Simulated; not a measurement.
Take CaS in the rock salt structure (space group Fm-3m, No. 225) as the base.

```xyz
2
Lattice="0.0000 2.8166 2.8166 2.8166 0.0000 2.8166 2.8166 2.8166 0.0000" Properties=species:S:1:pos:R:3 pbc="T T T"
Ca     0.0000     0.0000     0.0000
S      2.8166     2.8166     2.8166
```

Cartesian axes are those of the cell as printed.

The values are results of PBEsol (PAW, without spin-orbit coupling), not measurements.

For the base:

- Valence-band top at Γ: 0.00, 0.00, 0.00 eV
- Shortest interatomic distance: 2.817 Å

The change: biaxial strain −1.25 %, plane normal [111], relaxed out of plane (Cartesian); in-plane vectors clamped, the third vector and the atoms free.

Q: What does the calculation give for the valence-band top at Γ, shortest interatomic distance and out-of-plane strain after the change?

A: The valence-band top at Γ (three highest levels, from the VBM) goes from 0.00, 0.00, 0.00 eV to 0.00, 0.00, -0.12 eV; the shortest interatomic distance decreases by 0.015 Å to 2.802 Å; the out-of-plane strain amounts to +0.91 %.

The levels and masses belong to the bands next to the band gap. No phonon test of stability was made.
